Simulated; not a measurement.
The reference is TaAs (space group I4_1md, No. 109; a = 3.4631 Å, c = 11.7330 Å).

The values are results of PBE (plane waves to 420 eV, PAW, no SOC), not measurements.

Base values:

Volume per atom: 17.59 Å³

Perturbation: Lu takes the place of Ta on all its sites, then cell and atoms are relaxed.

Problem. Estimate the effect on the volume per atom.

Solution. The volume per atom increases by 6.18 Å³ (17.59 Å³ → 23.77 Å³).

Whether these cells are dynamically stable was not tested. As relaxed here, LuAs is a hypothetical phase, not in the database extracts checked. The final runs are not spin-polarised.

The program is a quantum-chemistry and plane-wave code.
